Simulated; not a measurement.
## HgF2: energy against strain

HgF2 (fluorite, Fm-3m, 14.160 Å³/atom and stress up to 0.01 GPa in the relaxed cell) under an equal strain ε in the (001) plane with the normal axis free, as in a coherent film. PBEsol in a plane-wave DFT program (PAW, default set), 420 eV, 10×10×10 Γ-centred mesh, Fermi-Dirac smearing 0.05 eV; ions are relaxed, or left where forces stay under 0.02 eV/Å, within the symmetry of each cell.

Here s stands for strain and y for E less E0.

```csv
strain (%),E less E0 (meV/atom)
-1.50,3.09
-1.00,1.36
-0.50,0.34
0.00,0.00
0.50,0.33
1.00,1.36
1.50,3.01
3.00,?
```

Question: Fit y against s with a parabola, and predict the withheld value at s = 3.00.

Answer: Least squares gives y = -0.001 - 0.0179·s + 1.3567·s². Residuals (row less fit): 0.012, -0.014, -0.007, 0.001, 0.001, 0.022, -0.015; standard error 0.016 (degrees of freedom: 4). The quadratic coefficient over the volume, 1.3567 meV × 10⁴ × 0.1602 / 14.160 Å³, is the biaxial elastic modulus of this plane = 153.5 ± 0.8 GPa (± standard error of the fit, which holds the terms cut off). At the withheld row, y = -0.001 - 0.0179 × 3.0 + 1.3567 × 3.0² = 12.156 meV/atom. The calculation gives 12.02 meV/atom, 0.136 meV/atom below the prediction (1.1 % of the range of y in the table). The row lies outside the fitted rows, so this is an extrapolation. From the scatter of the fitted rows alone, a prediction at this place has a standard error of 0.063 meV/atom, so the miss is 2.2 times that.

A polynomial of degree 3 through the 12 other runs of the series gives 12.03 there, so most of the miss is curvature that the fit leaves out. The start is a measured cell from the literature; how it stands against other phases or cation orders wasn't checked. Spin-orbit coupling is left out, which can shift these values for the heavy elements here. Rows are the converged runs of the series near zero and its far end, less any whose ions stayed unrelaxed beside relaxed ones; series whose fitted rows scatter by over a few per cent of the range, as at a crossing or softening among them, aren't shown in this form. Most that stay on the fit to the last digits aren't either.
